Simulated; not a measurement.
System: MoPt₂ (Immm, No. 71). Method: PBE-D4 (plane waves, PAW).

Numerical settings: plane-wave cutoff 520 eV, no spin polarisation, scalar-relativistic PAW data made under PBE.

Computed at the level's own relaxed cell.

Q: Estimate the equilibrium volume per atom that the calculation returns.

A: 
equilibrium volume per atom: 15.00 Å³/atom

Note: the relaxation could not lower the start's symmetry, so the cell can be a saddle point above a distorted one; the bulk modulus comes from volumes at which shape and atoms were relaxed.

Spin–orbit coupling is not included.

Static lattice: no zero-point or thermal effects.
